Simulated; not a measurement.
The parent structure is Ta in the bcc (W type) structure (space group Im-3m, No. 229; a = 3.320 Å; relaxed with 0.1 eV smearing). Axes: x, y, z lie along the cube axes.

Modification: uniaxial strain ε_xx = +1.11 %, all other strain components held at zero; the atoms relax in the strained cell.

Levels (PAW): PBE (420 eV, scalar-relativistic without spin-orbit coupling); r2SCAN (500 eV, no spin-orbit coupling).

The geometry is relaxed with PBE.

* **PBE pressure**: -2.1 GPa

**Question.** What does r2SCAN give at this geometry for the pressure?

**Answer.** The pressure drops by 2.5 GPa, from -2.1 GPa to -4.6 GPa.

Single points use the geometry relaxed with PBE. Their cutoffs differ, which shifts pressures a little. Stability against distortions was not tested. All final runs are without spin polarisation.
